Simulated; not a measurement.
The structure below was relaxed with r2SCAN, spin-orbit coupling left out.

```yaml
crystal:
  lattice:
    - [-2.30036, 3.96161, 3.53984]
    - [2.30036, -3.96161, 3.53984]
    - [2.30036, 3.96161, -3.53984]
  atoms:
    - { symbol: S, position: [0.93188, 0.69582, 0.62770] }
    - { symbol: S, position: [0.43188, 0.80418, 0.23607] }
    - { symbol: S, position: [0.56812, 0.19582, 0.76393] }
    - { symbol: S, position: [0.06812, 0.30418, 0.37230] }
    - { symbol: Pt, position: [0.75000, 0.75000, 0.00000] }
    - { symbol: Pt, position: [0.25000, 0.25000, 0.00000] }
```

Q: Find the space group and the Wyckoff positions.

A: Space group Ibam (No. 72); a = 4.6007 Å, b = 7.9232 Å, c = 7.0797 Å, α = β = γ = 90.00°

```tsv
atom	site	symmetry	x	y	z
S	8j	..m	0.3042	0.0681	0.0000
Pt	4a	222	0.0000	0.0000	0.2500
```

Q: Describe the coordination.

A: The crystal has 12 atoms in its conventional cell. Lattice parameters: a = 4.6007 Å, b = 7.9232 Å, c = 7.0797 Å, α = β = γ = 90.00°. S is surrounded by 1 S at 2.100 Å and 2 Pt at 2.320 Å (trigonal pyramidal). Pt has 4 S at 2.320 Å. (Neighbours: up to the widest gap in distance over summed covalent radii, below 1.35, at either atom; cation-cation and far metal-metal contacts left out.)

With Pt present, leaving out spin-orbit coupling can change the band edges. Whether these cells are dynamically stable was not tested. The cell was made from SiS2 by this change: Si → Pt; the result is a hypothetical phase, not in the database extracts checked. PtS2 changed shape or symmetry markedly on relaxing and may have left the parent's structure type. No dispersion term is included, though the crystal is made of layers, chains or molecules, so its spacings can come out too wide.
